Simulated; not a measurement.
**Step by step: energy to part HC (C222₁) into free C6H6 molecules, per molecule**

This concerns the energy to part HC (C222₁) into free C6H6 molecules, per molecule. Reaction: 6 HC (C222₁) → C6H6 (gas).

HC (C222₁), 56 atoms in the primitive cell, which is half the conventional one; this is a structure built by hand that this text hasn't matched to a measured one. Its carbon atoms are linked by single bonds, so it isn't a crystal of benzene molecules, and the reaction rearranges covalent bonds rather than subliming the solid. Conventional cell: a = 6.3506 Å, b = 11.0366 Å, c = 11.4262 Å, α = β = γ = 90.00°.

An isolated C6H6 molecule (singlet) in a box of 15 × 16 × 12 Å.

Method: PAW, neutral cells at 0 K with nuclei at rest, on structures from PBE+D3(BJ). The program runs with its default PAW set. Other levels take these structures. The lattices are those relaxed with PBE+D3(BJ), so at other levels the solids can be strained, which adds to the spread. Larger cells are relaxed from a start prepared with the learned potential CHGNet, on a coarser mesh till forces fall under 0.03 eV/Å, which some starts already meet. A dispersion term (D3(BJ), or D4 for r2SCAN) was computed beside these levels and is taken off wherever the name lacks it.

Total energies of the cells in eV, at zero smearing width. They compare only within one column; the weights balance every element.

```
cell        atoms  weight          PBE         RPBE
----------  -----  ------  -----------  -----------
HC (C222₁)     56      −1  -7473.41023  -7512.15470
C6H6 (gas)     12   +14/3  -1601.24190  -1610.20321
```

PBE: − (-7473.41023) + 14/3 × (-1601.24190) = 0.948 eV; dividing by 4.6667 gives 0.20 eV.

RPBE: − (-7512.15470) + 14/3 × (-1610.20321) = -2.127 eV; dividing by 4.6667 gives -0.46 eV.

What follows from the PBE value: Per mole of the reaction as written, 0.203 eV × 96.485 = 19.6 kJ.
